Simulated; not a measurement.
A 36-atom cell of Al on the Ti site in TiAl (P4/mmm), charge 0, off equilibrium (a step of a relaxation). The numbers are results of PBE, PAW (plane waves to 420 eV), not measurements. 4×4×5 shifted k-points, no spin polarisation. The relaxation began from host sites. No random moves were made, so the site's symmetry is held.

```
36
Lattice="8.468 0.000 0.000 0.000 8.468 0.000 0.000 0.000 8.153" Properties=species:S:1:pos:R:3 pbc="T T T"
Al     1.411     1.411     2.038
Al    -0.007    -0.007    -0.039
Ti     1.411     1.411     6.115
Al    -0.007    -0.007     4.116
Ti     1.411     4.109     2.038
Al    -0.007     2.829    -0.039
Ti     1.411     4.211     6.115
Al    -0.007     2.829     4.116
Ti     1.411     7.182     2.038
Al     0.008     5.645     0.022
Ti     1.411     7.079     6.115
Al     0.008     5.645     4.054
Ti     4.109     1.411     2.038
Al     2.829    -0.007    -0.039
Ti     4.211     1.411     6.115
Al     2.829    -0.007     4.116
Ti     4.250     4.250     2.038
Al     2.829     2.829    -0.039
Ti     4.262     4.262     6.115
Al     2.829     2.829     4.116
Ti     4.250     7.041     2.038
Al     2.814     5.645     0.022
Ti     4.262     7.028     6.115
Al     2.814     5.645     4.054
Ti     7.182     1.411     2.038
Al     5.645     0.008     0.022
Ti     7.079     1.411     6.115
Al     5.645     0.008     4.054
Ti     7.041     4.250     2.038
Al     5.645     2.814     0.022
Ti     7.028     4.262     6.115
Al     5.645     2.814     4.054
Ti     7.041     7.041     2.038
Al     5.645     5.645     0.000
Ti     7.028     7.028     6.115
Al     5.645     5.645     4.077
```

Q: Which atoms (counted from 1) feel the largest forces, and how much energy is released by the end of this relaxation?

A: 
| atom | Fx | Fy | Fz | size (eV/Å) |
|---|---|---|---|---|
| Ti5 | 0.00 | 0.49 | 0.00 | 0.49 |
| Ti9 | 0.00 | -0.49 | 0.00 | 0.49 |
| Ti13 | 0.49 | 0.00 | 0.00 | 0.49 |
| Ti25 | -0.49 | 0.00 | 0.00 | 0.49 |
Relaxation lowers the energy by 0.081 eV.
